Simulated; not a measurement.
An input (PBEsol (plane waves to 420 eV, PAW, scalar-relativistic without spin-orbit coupling)):

Input:
```yaml
crystal:
  lattice:
    - [2.786651532, 0, 0]
    - [1.393325766, 2.4133110182, 0]
    - [1.393325766, -0.8044370061, 2.3332554985]
  atoms:
    - { symbol: Li, position: [0, 0, 0] }
    - { symbol: F, position: [0, 0.5, 0.5] }
basis: { ecutwfc: 420, ecutrho_ratio: 4, xc_grid: 2, fft_grid_basis: typed }
kpoints: { mp_grid: { grid: [14, 14, 14] } }
hamiltonian:
  xc: pbesol
  dispersion: none
  pseudopotentials: { kind: paw }
scf: { occupations: { method: fermi_dirac, width: 0.05 } }
relax: { f_tol: 0.005, max_steps: 50, cell: { stress_tol: 0.01, fix: [a, b, gamma] } }
output: { forces: true, stress: true }
checkpoint: { write: state.ck, write_every: 1000 }
```

Question: Which symmetry and how many k-points will the program report, and about how many plane waves at Γ?

Answer: Space group R-3m (ITA 166) with 12 operations, k-points 288 of 2744, and 313 plane waves at Γ.

Question: And the final pressure?

Answer: 2.07 GPa (compression positive).

The cells carry an imposed strain or load. No phonon test of stability was made. The cell was made from LiF in the rock salt structure (space group Fm-3m, No. 225) by this change: biaxial strain −1.67 %, plane normal [111], relaxed out of plane.
